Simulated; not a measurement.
**Si under a change: Si → Pt**

Take Si (space group Ia-3, No. 206; a = 6.6016 Å) as the base.

One thing is altered: Pt takes the place of Si on all its sites, then cell and atoms are relaxed.

Method: Kohn–Sham DFT with the PBEsol functional, run with PAW and 420 eV plane waves, no SOC. Settings: 10×10×10 k-points, 0.05 eV Fermi–Dirac smearing.

The volume per atom rises by 1.93 Å³, from 17.98 Å³ to 19.91 Å³ and the lattice parameter a grows by 0.2277 Å, from 6.602 Å to 6.829 Å. The space group stays Ia-3 (No. 206) and the shortest interatomic distance increases by 0.088 Å (2.340 Å → 2.428 Å). The band gap remains zero.

No phonon test of stability was made. As relaxed here, Pt is a hypothetical phase, not in the database extracts checked. The final runs are not spin-polarised. Pt lies near a magnetic instability that expansion can trigger; it was not tested. Pt has a high density of states at the Fermi level and may be magnetic at this level. This is not the structure that Si has at room temperature and ambient pressure. The zero or small gap of Si can change with the level of theory.
